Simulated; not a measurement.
# Step by step: formation energy of CaTiO3 (Pnma) from the elements

This concerns the formation energy of CaTiO3 (Pnma) from the elements. Reaction: Ti (hcp) + Ca (fcc) + 3/2 O2 (gas) → CaTiO3 (Pnma). A negative value means that the right-hand side lies lower. The value is per atom of the solid.

CaTiO3 (Pnma), 20 atoms in the cell; spin state with PBE: run without spin. Conventional cell: a = 5.4978 Å, b = 7.6807 Å, c = 5.3955 Å, α = 90.00°, β = 90.00°, γ = 90.00°.

The program with PAW potentials; structures come from PBE relaxations, nuclei static, no net charge. The program runs with its PAW set soft_1. Larger cells are relaxed from a start prepared with the learned potential CHGNet, on a coarser mesh till forces fall under 0.03 eV/Å, which some starts already meet. A dispersion term (D3(BJ), or D4 for r2SCAN) was computed beside these levels and is taken off wherever the name lacks it. Space groups of crystals are read within 0.01 Å.

Total energies of the cells in eV, at zero smearing width. They compare only within one column; the weights balance every element.

```json
[
 {"cell": "CaTiO3 (Pnma)", "atoms": "20", "weight": "+1", "PBE": "-24108.63162"},
 {"cell": "Ti (hcp)", "atoms": "2", "weight": "−2", "PBE": "-4999.33461"},
 {"cell": "Ca (fcc)", "atoms": "1", "weight": "−4", "PBE": "-1816.86287"},
 {"cell": "O2 (gas)", "atoms": "2", "weight": "−6", "PBE": "-1129.95062"}
]
```

PBE: (-24108.63162) − 2 × (-4999.33461) − 4 × (-1816.86287) − 6 × (-1129.95062) = -62.807 eV; dividing by 20 atoms gives -3.14 eV/atom.

What follows from the PBE value: A formula unit of CaTiO3 has 5 atoms, so it forms with -3.1404 × 5 = -15.702 eV, or -1515.0 kJ/mol at 96.485 kJ/mol per eV.
